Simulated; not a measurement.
# Ag, response to strain

Start from Ag in the fcc (Cu type) structure (space group Fm-3m, No. 225; a = 4.148 Å; relaxed with 0.1 eV smearing). Axes: x, y, z lie along the cube axes.

Strains are applied to the cell and any free atomic positions relax; under uniaxial strain the other cell strains are held at zero; under biaxial strain the out-of-plane vector relaxes too; under stress the whole cell relaxes.

Levels (PAW): PBE (420 eV, spin-orbit coupling left out); r2SCAN (500 eV, spin-orbit coupling left out).

The base cell above is that of PBE; each level relaxes its own structures.

Notes on the quantities. energy relative to the base: free energy F.

| case | energy relative to the base, PBE | energy relative to the base, r2SCAN |
|---|---|---|
| biaxial strain −1.12 %, plane normal [001], relaxed out of plane | +1.1 meV/atom | +1.2 meV/atom |
| biaxial strain +1.43 %, plane normal [001], relaxed out of plane | +1.4 meV/atom | +1.5 meV/atom |
| biaxial strain +4.88 %, plane normal [001], relaxed out of plane | +13 meV/atom | +13 meV/atom |
| isotropic strain −0.55 % | +1.4 meV/atom | +1.6 meV/atom |
| uniaxial strain ε_xx = −1.43 % | +1.3 meV/atom | +1.4 meV/atom |
| uniaxial strain ε_xx = +3.05 % | +5.3 meV/atom | +5.8 meV/atom |
| uniaxial strain ε_yy = −0.41 % | +0.1 meV/atom | +0.1 meV/atom |
| uniaxial strain ε_zz = −1.55 % | +1.5 meV/atom | +1.7 meV/atom |
| strain tensor (xx, yy, zz, yz, xz, xy) = (−0.65, −1.01, +2.52, +0.19, −0.12, +0.50) % | +1.8 meV/atom | +2.1 meV/atom |
| uniaxial stress, 2 GPa tension along x | +4.4 meV/atom | +3.8 meV/atom |
| strain tensor (xx, yy, zz, yz, xz, xy) = (−2.46, +0.38, +0.91, +1.28, +0.31, −0.76) % | +3.8 meV/atom | +4.0 meV/atom |
| uniaxial stress, 3 GPa tension along x | +9.2 meV/atom | +8.3 meV/atom |

The two levels differ by at most about 0.9 meV/atom. They put the cases in nearly the same order, but 2 GPa tension costs more than the second strain tensor (the one with xx = −2.46 %) in PBE and slightly less in r2SCAN.

Stability under load was not tested beyond the relaxation.
